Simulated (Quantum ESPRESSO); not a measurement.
**Short convergence ladders for CdI₂ (P3m1, 3 atoms in the cell)**

```
CELL_PARAMETERS angstrom
      4.26120     0.00000     0.00000
     -2.13060     3.69031     0.00000
      0.00000     0.00000     6.89430
ATOMIC_POSITIONS crystal
  Cd 0.00000 0.00000 0.00725
  I  0.33333 0.66667 0.24900
  I  0.66667 0.33333 0.75100
```

Base method: PBE, GBRV 1.5 ultrasoft (PBE) pseudopotentials (plane waves; Quantum ESPRESSO 7.5).

Base settings: ecutwfc = 40 Ry; ecutrho = 200 Ry; occupations = smearing; smearing = fd; degauss = 0.000734986 Ry; potentials = {Cd: cd_pbe_v1.uspp.F.UPF, I: i_pbe_v1.uspp.F.UPF}; K_POINTS = automatic 3 3 2 0 0 0; conv_thr = 1e-10 Ry.

The count of work is k-points × plane waves × bands × iterations; it is no time. 

**The cutoff for other potential files**

Level: DFT, PBE, plane waves, PSlibrary ultrasoft (PBE, semicore) pseudopotentials.

In this ladder: pseudopotentials = {Cd: Cd.pbe-spn-rrkjus_psl.1.0.0.UPF, I: I.pbe-dn-rrkjus_psl.1.0.0.UPF}. Moved along: ecutrho.

The second cell is the first with its lattice scaled by 0.98.

The mesh stays at the base's, so the ladder's end is converged at best in this setting alone.

Only quantities that move along the ladder and can be compared are tabulated; the gap is left out on so coarse a mesh.

| ecutwfc | free energy less the last step's (meV/atom) | energy of the compressed cell less the first (meV/atom) | pressure (GPa) | largest difference of a force vector from the last step's (eV/Å) | count of work / last |
|---|---|---|---|---|---|
| 36 Ry | 1987.88 | 19.40 | -35.05 | 0.023 | 0.080 |
| 44 Ry | 545.72 | 52.30 | -8.17 | 0.051 | 0.11 |
| 56 Ry | 85.17 | 44.08 | -0.10 | 0.003 | 0.18 |
| 68 Ry | 31.61 | 43.17 | 1.95 | 0.010 | 0.28 |
| 80 Ry | 25.79 | 42.88 | 1.72 | 0.004 | 0.36 |
| 120 Ry | 2.71 | 42.81 | 1.95 | 0.000 | 0.65 |
| 160 Ry | 0.00 | 42.82 | 1.96 | 0.000 | 1.0 |

Coarsest ecutwfc that holds the energy of the compressed cell less the first within 1 meV/atom of the last step, with all finer ones: 68 Ry, at 0.28 of the last step's count of work; the step before is off by 1.3 meV/atom.

Coarsest ecutwfc that holds the forces within 0.005 eV/Å of the last step, with all finer ones: 80 Ry, at 0.36 of the last step's count of work; the step before is off by 0.010 eV/Å.

Coarsest ecutwfc that holds the pressure within 1 GPa of the last step, with all finer ones: 68 Ry, at 0.28 of the last step's count of work; the step before is off by 2.1 GPa.

At the lowest cutoff the pressure lies 37.0 GPa under the last step's, the usual sign of Pulay stress in an incomplete plane-wave basis.

**The density cutoff**

The second cell is the first with its lattice scaled by 0.98.

The mesh stays at the base's, so the ladder's end is converged at best in this setting alone.

Only quantities that move along the ladder and can be compared are tabulated; the gap is left out on so coarse a mesh.

```csv
ecutrho,free energy less the last step's (meV/atom),energy of the compressed cell less the first (meV/atom),pressure (GPa),largest difference of a force vector from the last step's (eV/Å)
80 Ry,-115.71,60.06,6.17,0.113
120 Ry,-2.98,44.39,1.93,0.015
160 Ry,-0.66,44.13,2.00,0.001
200 Ry,-0.44,44.13,1.98,0.001
240 Ry,-0.29,44.09,1.97,0.001
400 Ry,-0.02,44.08,1.97,0.000
640 Ry,0.00,44.07,1.97,0.000
```

Coarsest ecutrho that holds the free energy within 0.5 meV/atom of the last step, with all finer ones: 200 Ry; the step before is off by 0.66 meV/atom.

Coarsest ecutrho that holds the energy of the compressed cell less the first within 2 meV/atom of the last step, with all finer ones: 120 Ry; the step before is off by 16 meV/atom.

Coarsest ecutrho that holds the pressure within 0.05 GPa of the last step, with all finer ones: 120 Ry; the step before is off by 4.2 GPa.

The energy difference between the two cells stays within 1 meV/atom of the last step's from 120 Ry on, the total only from 160 Ry on: much of the error is common to both cells and cancels.

On the base run: the starting cell has typed, rounded lattice constants, without a prior relaxation at this level. Its lattice was rescaled by up to half a per cent. One atom was moved a little off its site on purpose.
